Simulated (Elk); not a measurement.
Worked example: self-consistent single point of ZrC (I4mm, 2 atoms in the cell) in Elk.

Method: PBE, all-electron FP-LAPW, Elk's shipped species files, APW+lo basis with extra local orbitals (Elk).

```xyz
2
Lattice="0.0000 2.3571 2.3571 2.3571 0.0000 2.3571 2.3571 2.3571 0.0000" Properties=species:S:1:pos:R:3 pbc="T T T"
Zr     0.0000     0.0000     0.0500
C      2.3571     2.3571     2.3571
```

Reference input (self-consistent single point, DFT, PBE, all-electron FP-LAPW, Elk's shipped species files, APW+lo basis with extra local orbitals): xctype = 20; rgkmax = 8; stype = 3; swidth = 0.00367493 Ha; ngridk = 6 6 6; gmaxvr = 16 1/bohr; nxlo = 2; lorbcnd = true; lmaxi = 3. This run's input differs from it in these lines:

```diff
@@ -22,6 +22,6 @@
 stype
-  3
+  0
 
 swidth
-  0.00367493
+  0.0110248
 
@@ -45,3 +45,3 @@
 ngridk
-  6 6 6
+  10 10 10
```

Log, with long lists cut:

```
│ Self-consistent loop started │
│ Loop number : 1 │
 total energy                :     -3636.98300280
│ Loop number : 2 │
 total energy                :     -3637.14451368
RMS change in Kohn-Sham potential (target) :    2.116448860     (  0.1000000000E-05)
Absolute change in total energy (target)   :   0.1615108873     (  0.1000000000E-03)
│ Loop number : 3 │
 total energy                :     -3637.01297888
RMS change in Kohn-Sham potential (target) :    2.084355296     (  0.1000000000E-05)
Absolute change in total energy (target)   :   0.9115708571E-01 (  0.1000000000E-03)
│ Loop number : 4 │
   [... lines left out ...]
Absolute change in total energy (target)   :   0.3952037023E-03 (  0.1000000000E-03)
│ Loop number : 16 │
 total energy                :     -3637.46853590
RMS change in Kohn-Sham potential (target) :   0.1913597972E-06 (  0.1000000000E-05)
Absolute change in total energy (target)   :   0.1284699952E-03 (  0.1000000000E-03)
│ Loop number : 17 │
 total energy                :     -3637.46854047
RMS change in Kohn-Sham potential (target) :   0.2658385675E-06 (  0.1000000000E-05)
Absolute change in total energy (target)   :   0.2755334754E-04 (  0.1000000000E-03)
Convergence targets achieved

│ Loop number : 18 │

Energies :
 Fermi                       :     0.398073292486
 total energy                :     -3637.46853937

Density of states at Fermi energy :    9.494689745
 (states/Hartree/unit cell)

Estimated indirect band gap :   0.9018587616E-03
 from k-point    101 to k-point     56
Estimated direct band gap   :   0.2383506422E-01
 at k-point     42

Charges :
 core                        :    30.00000000
 valence                     :    16.00000000
 interstitial                :    2.918713748
 muffin-tins (core leakage)
  species :    1 (Zr)
   atom    1                 :    37.95888272     (  0.4236960098E-05)
  species :    2 (C)
   atom    1                 :    5.122403537     (  0.5045264394E-05)
 total in muffin-tins        :    43.08128625
 total calculated charge     :    46.00142866
 total charge                :    46.00000000
 error                       :   0.1428662405E-02

│ Self-consistent loop stopped │
```

The run converged in 18 iterations. The count includes the last loop, which Elk runs after its targets are met. 

The starting cell has typed, rounded lattice constants, without a prior relaxation at this level. Its lattice was rescaled by up to half a per cent. One atom was moved a little off its site on purpose. Values depend on the basis (sphere radii, cutoffs, local orbitals), which need not be converged. The log's line on a gap gives a spacing of levels on this mesh, which the program prints for metals too.

Cost on one core of a shared machine: roughly 80 s.
